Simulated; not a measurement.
Competing configurations of interstitial H in 4H silicon carbide, charge −1, each relaxed in turn at charges +1, 0 and −1, so that the named void is where the +1 run started and the −1 run started from the neutral geometry. Neighbours of the defect centre in Å:

A. started at void with 4Si nearest: C 1.09, Si 1.84, Si 2.37, Si 2.37, Si 2.38
B. started at void with 3C3Si nearest: Si 1.78, Si 1.78, Si 1.78

These are PBE, PAW (plane waves to 420 eV) values and carry that method's errors. Set-up: 96-site cell; 2×2×2 shifted k-points; host gap 2.23 eV; charged states image-corrected; not converged in cell size; flagged in the runs: for some of the defects a host whose relaxation on this sampling wasn't shown to rest.

B is the lowest of those found; A lies 1.55 eV above it.
